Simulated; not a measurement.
A structure of fcc Rh, six planes-slab (6 atoms) off equilibrium:

```yaml
crystal:
  lattice:
    - [2.69000, 0.00000, 0.00000]
    - [-1.34500, 2.32961, 0.00000]
    - [0.00000, 0.00000, 28.98200]
  atoms:
    - { symbol: Rh, position: [0.33333, 0.66667, 0.31054] }
    - { symbol: Rh, position: [0.66667, 0.33334, 0.38632] }
    - { symbol: Rh, position: [0.00000, 0.00000, 0.46211] }
    - { symbol: Rh, position: [0.33333, 0.66667, 0.53789] }
    - { symbol: Rh, position: [0.66667, 0.33334, 0.61368] }
    - { symbol: Rh, position: [0.00000, 0.00000, 0.68946] }
```

Level of theory: PBE+D3(BJ) (plane waves to 420 eV, PAW). Scalar-relativistic, without spin–orbit coupling. Its k-point mesh 21×21×1, Fermi–Dirac width 0.05 eV.

Task: What forces act on the atoms (eV/Å, in the order given)?

Result: 
```json
[
 {"atom": "Rh1", "Fx": "0.000", "Fy": "0.000", "Fz": "0.281"},
 {"atom": "Rh2", "Fx": "0.000", "Fy": "0.000", "Fz": "-0.083"},
 {"atom": "Rh3", "Fx": "0.000", "Fy": "0.000", "Fz": "-0.219"},
 {"atom": "Rh4", "Fx": "0.000", "Fy": "0.000", "Fz": "0.219"},
 {"atom": "Rh5", "Fx": "0.000", "Fy": "0.000", "Fz": "0.083"},
 {"atom": "Rh6", "Fx": "0.000", "Fy": "0.000", "Fz": "-0.281"}
]
```
